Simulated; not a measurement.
Cell and atoms of liquid or glassy (it is in mid-quench) Si$_{30}$N$_{41}$Y: The frame is taken from the quench, at a set temperature of 2392 K (mean kinetic temperature of the ramp that ends there 2643 K), run with the CHGNet potential and a short-range wall. N atoms were pushed apart under 1.9 Å during the dynamics, to hinder bonds among them. The volume is set by the preparation, not predicted. It is a model cell: composition and starting density were chosen by hand, and all elements were melted together. Levels lie close to the Fermi energy in this frame, and no moments were tried. The stretch lasted under a few ps.

```
CELL_PARAMETERS angstrom
      9.35295     0.00000     0.00000
      0.00000     9.35295     0.00000
      0.00000     0.00000     9.35295
ATOMIC_POSITIONS crystal
  Si 0.79737 0.29407 0.63249
  Si 0.76735 0.07893 0.76640
  Si 0.14605 0.43180 0.64226
  Si 0.72079 0.66966 0.22249
  Si 0.03982 0.08389 0.28907
  Si 0.41273 0.23032 0.09552
  Si 0.45580 0.73536 0.52388
  Si 0.56106 0.05675 0.55067
  Si 0.00168 0.80499 0.22209
  Si 0.29785 0.92930 0.71056
  Si 0.36819 0.30996 0.48002
  Si 0.56534 0.12667 0.28769
  Si 0.26558 0.24358 0.76752
  Si 0.13323 0.70811 0.54771
  Si 0.54735 0.60377 0.98460
  Si 0.94607 0.50380 0.86011
  Si 0.47192 0.38712 0.84384
  Si 0.32362 0.91551 0.15645
  Si 0.18769 0.63723 0.81542
  Si 0.72851 0.34078 0.93710
  Si 0.81604 0.78637 0.93685
  Si 0.60809 0.53888 0.42831
  Si 0.58300 0.03417 0.95435
  Si 0.27570 0.59076 0.28019
  Si 0.18329 0.45604 0.98941
  Si 0.14955 0.30746 0.28337
  Si 0.82112 0.35528 0.22681
  Si 0.02897 0.98974 0.58057
  Si 0.80617 0.95587 0.29811
  Si 0.70738 0.60282 0.68129
  N  0.05405 0.58699 0.67281
  N  0.94523 0.97315 0.15996
  N  0.49842 0.05131 0.10745
  N  0.69438 0.23322 0.21760
  N  0.95975 0.99092 0.43580
  N  0.66435 0.71229 0.04650
  N  0.07538 0.61543 0.95191
  N  0.83063 0.39675 0.77854
  N  0.63414 0.97911 0.39322
  N  0.73931 0.47777 0.55223
  N  0.19092 0.94697 0.25991
  N  0.32256 0.68452 0.61681
  N  0.98357 0.24839 0.26292
  N  0.18972 0.10771 0.67042
  N  0.27288 0.81794 0.85707
  N  0.09383 0.67108 0.34434
  N  0.73546 0.49704 0.28841
  N  0.69727 0.92306 0.86590
  N  0.87570 0.38244 0.02068
  N  0.83752 0.77949 0.28338
  N  0.15009 0.31774 0.48346
  N  0.38652 0.22582 0.89411
  N  0.57799 0.42090 0.01071
  N  0.16456 0.85777 0.61035
  N  0.42107 0.47303 0.40267
  N  0.84763 0.65493 0.80702
  N  0.61768 0.71247 0.57380
  N  0.21981 0.17581 0.12767
  N  0.66078 0.16250 0.65457
  N  0.14136 0.36468 0.83101
  N  0.46565 0.93313 0.62394
  N  0.36936 0.73017 0.36170
  N  0.19887 0.44716 0.17956
  N  0.94564 0.07351 0.72839
  N  0.71208 0.17554 0.92175
  N  0.37523 0.66605 0.07641
  N  0.38268 0.81963 0.98893
  N  0.47732 0.19600 0.43525
  N  0.55529 0.56155 0.78738
  N  0.35093 0.55049 0.90984
  N  0.36328 0.35564 0.65440
  Y  0.97518 0.15342 0.96191
```

Level of theory: PBE, scalar-relativistic without spin-orbit coupling (plane waves to 420 eV, PAW). Sampling: the zone centre alone; Fermi-Dirac width 0.1 eV; no spin polarisation. One k-point is coarse where levels lie close to the Fermi energy, as here: forces can move by some tenths of an eV/Å on a denser mesh.

Question: What static pressure (without the ions' kinetic part) does the frame have on this sampling and cutoff?

Answer: 7.64 GPa

Question: Give the DFT forces beside those of the CHGNet potential, and the mean absolute difference of the components.

Answer: 
| atom | Fx | Fy | Fz | Fx CHGNet | Fy CHGNet | Fz CHGNet |
|---|---|---|---|---|---|---|
| Si1 | 0.22 | 4.53 | -3.73 | -0.77 | 2.65 | -1.95 |
| Si2 | 0.25 | -4.46 | 2.46 | 0.54 | -2.36 | 1.87 |
| Si3 | 1.47 | -2.10 | -3.15 | 1.66 | -1.69 | -1.76 |
| Si4 | -2.38 | -2.15 | -0.84 | -1.23 | -1.57 | -1.09 |
| Si5 | 1.99 | -5.03 | -1.40 | 1.78 | -3.75 | -0.70 |
| Si6 | -3.26 | 0.19 | -0.47 | -2.96 | -0.86 | -0.98 |
| Si7 | -0.64 | 3.80 | -0.76 | -1.06 | 3.58 | -0.68 |
| Si8 | -0.88 | 0.88 | -3.40 | -0.53 | 0.66 | -2.52 |
| Si9 | 4.98 | -2.28 | 0.11 | 4.53 | -0.75 | 1.01 |
| Si10 | 0.55 | 1.87 | -1.61 | 0.69 | 1.74 | -1.74 |
| Si11 | -4.28 | 6.11 | 0.58 | -3.91 | 5.15 | 1.17 |
| Si12 | 2.23 | 1.28 | -0.50 | 2.20 | 0.54 | -0.18 |
| Si13 | -1.19 | -3.93 | -2.74 | -1.44 | -1.96 | -2.08 |
| Si14 | 2.21 | -5.52 | -5.13 | 1.24 | -4.44 | -3.19 |
| Si15 | -3.39 | -2.00 | -3.21 | -2.76 | -1.93 | -2.34 |
| Si16 | -0.98 | 2.63 | 1.85 | -0.48 | 1.94 | 1.81 |
| Si17 | -0.38 | 4.34 | -1.85 | -0.17 | 3.23 | -1.46 |
| Si18 | 2.38 | -0.11 | -0.67 | 1.82 | -0.20 | -1.05 |
| Si19 | 5.26 | 4.83 | -1.23 | 3.53 | 2.37 | -1.39 |
| Si20 | -0.50 | 5.72 | 0.21 | -0.80 | 3.46 | -0.29 |
| Si21 | -1.09 | -0.66 | -0.50 | -1.82 | -0.60 | -0.73 |
| Si22 | 0.53 | -1.25 | -0.18 | 0.31 | -0.98 | 0.58 |
| Si23 | 1.74 | -0.34 | -2.04 | 1.37 | 0.63 | -1.87 |
| Si24 | 0.57 | 0.85 | 1.88 | 0.45 | 1.19 | 1.45 |
| Si25 | 1.62 | 1.88 | 3.20 | 1.43 | 2.38 | 1.54 |
| Si26 | 1.92 | 0.92 | -0.01 | 1.67 | -0.22 | -0.59 |
| Si27 | 1.20 | -2.17 | -2.18 | 1.46 | -1.95 | -2.23 |
| Si28 | 6.00 | 2.43 | 10.23 | 5.03 | 1.54 | 8.46 |
| Si29 | -1.70 | 1.44 | 2.90 | -0.29 | 1.11 | 2.37 |
| Si30 | -0.40 | -1.07 | 3.25 | 0.28 | -0.66 | 2.25 |
| N31 | 1.95 | -0.39 | -0.61 | 2.34 | -0.30 | -1.22 |
| N32 | -1.14 | 3.53 | 0.31 | -1.19 | 1.80 | -0.57 |
| N33 | -2.32 | -0.81 | 3.74 | -1.31 | -0.29 | 3.24 |
| N34 | -0.13 | -2.57 | 0.97 | -1.10 | -2.43 | 0.62 |
| N35 | -4.22 | 1.13 | -7.93 | -3.74 | 1.03 | -7.27 |
| N36 | 3.91 | 1.66 | 3.03 | 3.36 | 1.48 | 2.05 |
| N37 | -0.57 | -3.57 | 1.15 | -0.88 | -2.45 | 1.29 |
| N38 | -1.73 | -3.97 | -0.13 | -1.37 | -2.98 | -0.28 |
| N39 | 1.69 | 0.98 | -2.41 | 1.23 | 1.10 | -1.87 |
| N40 | -1.11 | -2.93 | -0.04 | -0.22 | -2.73 | -0.21 |
| N41 | -2.83 | 0.36 | 1.20 | -3.26 | 0.30 | 0.99 |
| N42 | -5.20 | -4.22 | 2.07 | -5.08 | -2.87 | 2.44 |
| N43 | -3.05 | 2.17 | -0.53 | -2.86 | 2.24 | -0.29 |
| N44 | 2.85 | -1.72 | 1.79 | 2.06 | -2.58 | 1.23 |
| N45 | 0.67 | -0.41 | 2.38 | 0.73 | 0.24 | 2.57 |
| N46 | 0.94 | -0.07 | 1.12 | 0.79 | 0.05 | 0.67 |
| N47 | -0.53 | 2.96 | -1.20 | -0.83 | 3.39 | -0.21 |
| N48 | 1.23 | 0.14 | -0.92 | 0.87 | -0.07 | -0.35 |
| N49 | 3.02 | 1.47 | 4.31 | 2.80 | 1.24 | 3.73 |
| N50 | -1.41 | -0.18 | 1.69 | -0.97 | -0.79 | 1.22 |
| N51 | 2.25 | 1.11 | -2.05 | 1.77 | 1.03 | -1.85 |
| N52 | 3.15 | -0.13 | 2.62 | 2.51 | -0.23 | 2.34 |
| N53 | -0.95 | -1.86 | -0.59 | -0.66 | -0.75 | -0.58 |
| N54 | -5.34 | 6.65 | 0.47 | -3.41 | 4.92 | 0.37 |
| N55 | 0.10 | 0.20 | -1.61 | 0.41 | 0.60 | -1.50 |
| N56 | -2.57 | 1.57 | -0.26 | -2.05 | 1.79 | 0.30 |
| N57 | 2.54 | -0.54 | -3.05 | 2.32 | -1.17 | -3.09 |
| N58 | 0.45 | 1.91 | 0.27 | 0.62 | 1.35 | 1.70 |
| N59 | 0.43 | 1.56 | -1.00 | 0.38 | 1.46 | -1.12 |
| N60 | -2.12 | -0.56 | -0.15 | -1.78 | -0.63 | 0.16 |
| N61 | -2.84 | -1.39 | 1.22 | -2.73 | -1.06 | 0.92 |
| N62 | 1.46 | 1.76 | -2.16 | 1.35 | 1.19 | -2.03 |
| N63 | 0.77 | 1.88 | -0.51 | 0.26 | 1.02 | -0.53 |
| N64 | -3.03 | -0.73 | 0.72 | -1.80 | -0.51 | -0.10 |
| N65 | -0.84 | -5.91 | -0.34 | -0.59 | -4.63 | -0.39 |
| N66 | 0.63 | 0.61 | -0.79 | 1.14 | 1.37 | -1.53 |
| N67 | -2.63 | -0.82 | -0.30 | -2.23 | -1.28 | 0.79 |
| N68 | 3.50 | -6.42 | -0.77 | 2.86 | -5.70 | -1.40 |
| N69 | 2.39 | -0.70 | 0.93 | 1.33 | -0.90 | 1.32 |
| N70 | -4.67 | -2.87 | 0.81 | -3.46 | -2.31 | 0.58 |
| N71 | -0.88 | 0.64 | 3.82 | -0.59 | 0.75 | 3.02 |
| Y72 | 2.10 | -0.10 | 1.66 | 1.24 | 0.05 | 1.12 |
(forces in eV/Å)
Mean absolute difference 0.563 eV/Å against an r.m.s. DFT component of 2.55 eV/Å.
